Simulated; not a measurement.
The reference is TiB₂ (space group P6/mmm, No. 191; a = 3.032 Å, c = 3.224 Å; relaxed with 0.1 eV smearing). Axes: x lies along a and z along c of the hexagonal cell.

Calculations: DFT with PBE, PAW potentials and a 420 eV plane-wave cutoff, no SOC.

Before the change:

| Quantity | Value |
|---|---|
| Pressure | 0.0 GPa |
| Shortest interatomic distance | 1.751 Å |

It is then changed as follows: uniaxial strain ε_zz = +3.00 %, all other strain components held at zero; the atoms relax in the strained cell.

Q: Predict the new pressure.

A: The pressure (mean of the normal stresses, compression positive) goes from zero to -6.0 GPa.

Q: How does this affect the energy relative to the base?

A: The energy goes up by 10 meV/atom.

Q: Predict the new shortest interatomic distance.

A: The shortest interatomic distance stays 1.751 Å.

No phonon test of stability was made. The final runs are not spin-polarised.
